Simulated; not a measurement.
Model: alpha-Al2O3(0001), fully hydroxylated, (sqrt3 x sqrt3)R30 cell, 3 oxygen layers, lowest OH layer fixed; cell 8.3 x 8.3 Å at 120°; about 4 Å thick over its heavy atoms, 18 atoms held. The numbers are results of PBE-D3(BJ) (plane waves to 420 eV, PAW), not measurements. Sampling: 1x1x1 k points. The slab states were run without spin polarisation. Slab thickness, cell and mesh are as stated and are not converged limits. Energies are static: no zero-point or thermal part. Relaxed states are local minima reached from one prepared geometry each.

One NH3 a cell is brought to alpha-Al2O3(0001). Relaxed result near the molecule:

```
atom    x (Å)  y (Å)  z (Å)
------  -----  -----  -----
O(2)    3.094  2.812  6.215
O(4)    0.835  4.157  6.142
O(7)    3.167  5.430  6.192
Al(14)  2.371  4.144  5.018
H(50)   4.069  2.826  6.254
H(52)   1.109  4.241  7.091
H(55)   2.698  6.283  6.243
N(b0)   2.042  4.137  8.646
H(b1)   1.930  3.767  9.589
H(b2)   2.593  3.474  8.083
H(b3)   2.606  4.987  8.691
```

Q: What is the adsorption energy against the free NH3 and the slab before, and how much of it is dispersion?

A: -0.51 eV (negative: bound); the D3 term gives -0.19 eV of it. Hydrogen-bond contacts: N(b0)...H(52) 1.82 Å, H(b2)...O(2) 2.04 Å.
